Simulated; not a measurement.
**A computed series for PbTe: thickness series**

Base system: PbTe in the rock salt structure (space group Fm-3m, No. 225; a = 6.4424 Å). Axes: x, y, z lie along the cube axes.

Free-standing slabs (2 atom(s) a layer) normal to the z axis with 15 Å of vacuum; in-plane cell held at bulk.

All numbers come from DFT with PBEsol, PAW potentials and a 420 eV plane-wave cutoff, no SOC, earlier PAW set.

Notes on the quantities. excess energy per area of both faces: slab less bulk energy over the cell's area: twice a surface energy; layer's space group: with vacuum.

```tsv
case	excess energy per area of both faces	gap character	band gap	layer's space group	thickness between the outermost nuclei
base	–	–	0.65 eV	–	–
1 layer	–	direct at X	0.35 eV	P4/mmm (No. 123)	–
2 layers	0.37 J/m²	direct at k = (0, 0.429, 0) in the run's primitive reciprocal basis	?	P4/nmm (No. 129)	3.32 Å
3 layers	?	direct at X	0.79 eV	P4/mmm (No. 123)	6.37 Å
4 layers	?	direct at k = (0, 0.429, 0) in the run's primitive reciprocal basis	1.05 eV	P4/nmm (No. 129)	9.76 Å
5 layers	0.49 J/m²	direct at X	0.78 eV	P4/mmm (No. 123)	12.87 Å
6 layers	0.46 J/m²	direct at k = (0, 0.429, 0) in the run's primitive reciprocal basis	0.94 eV	P4/nmm (No. 129)	16.17 Å
7 layers	?	direct at X	0.74 eV	P4/mmm (No. 123)	19.35 Å
```

Question: Complete the table.

Answer: 
- 2 layers, band gap: 1.17 eV
- 3 layers, excess energy per area of both faces: 0.54 J/m²
- 4 layers, excess energy per area of both faces: 0.44 J/m²
- 7 layers, excess energy per area of both faces: 0.48 J/m²

The excess energy carries the mismatch between the slab's and the bulk's meshes. With Pb and Te present, leaving out spin-orbit coupling can change the band edges. No phonon test of stability was made. Labels are those of the standard path for the cell's own space group.
